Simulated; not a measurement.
Here is the system:

Host crystal: hexagonal WC, a metal or without a clear band gap (PBE).

End structure of Al on the 1x1 (0001) surface of hexagonal WC (cut with top plane W), one in a 2x2 cell, started at the site 'hollow W-W-W':

```
CELL_PARAMETERS angstrom
      5.84411     0.00000     0.00000
     -2.92206     5.06115     0.00000
      0.00000     0.00000    28.00000
ATOMIC_POSITIONS crystal
  W  0.00000 0.00000 0.34912
  W  0.00000 0.50000 0.34912
  W  0.50000 0.00000 0.34912
  W  0.50000 0.50000 0.34912
  C  0.33333 0.16667 0.39763
  C  0.33333 0.66667 0.39763
  C  0.83333 0.16667 0.39763
  C  0.83333 0.66667 0.39763
  W  0.00000 0.00000 0.44911
  W  0.00000 0.50000 0.44911
  W  0.50000 0.00000 0.44911
  W  0.50000 0.50000 0.44911
  C  0.33326 0.16674 0.50006
  C  0.33326 0.66652 0.50006
  C  0.83348 0.16674 0.50006
  C  0.83333 0.66667 0.50015
  W  0.00017 0.00034 0.55082
  W  0.00017 0.49983 0.55082
  W  0.50000 0.00000 0.55080
  W  0.49966 0.49983 0.55082
  C  0.33353 0.16647 0.60261
  C  0.33353 0.66707 0.60261
  C  0.83293 0.16647 0.60261
  C  0.83333 0.66667 0.60202
  W  0.99771 0.99543 0.65148
  W  0.99771 0.50229 0.65148
  W  0.50000 0.00000 0.65030
  W  0.50457 0.50229 0.65148
  Al 0.16667 0.33333 0.72675
```

Slab: 29 atoms, 8.4 Å thick at the start under the adsorbate (thin: gaps and levels are the slab's own); k 6x6x1, smearing 0.1 eV, dipole-corrected; 12 atoms held, the rest relaxed; start symmetry kept, larger cells not searched; no spin, no spin-orbit, no U, no dispersion correction. At the end it is bonded to 3 W. In PBE it is, or lies within 0.03 eV of, the lowest of the starts that converged.

A negative adsorption energy means that the adsorbate is more stable on the surface than in its reference.

### Question
Give the adsorption energy against an atom of fcc Al at the level PBE.

### Answer
0.30 eV

### Question
What change of the work function does PBE give?

### Answer
-0.67 eV

### Question
What change of the step from the bottom to the top vacuum level, against the clean slab does PBE give?

### Answer
-0.66 eV

### Question
Give the work function of the top face at the level PBE.

### Answer
4.23 eV
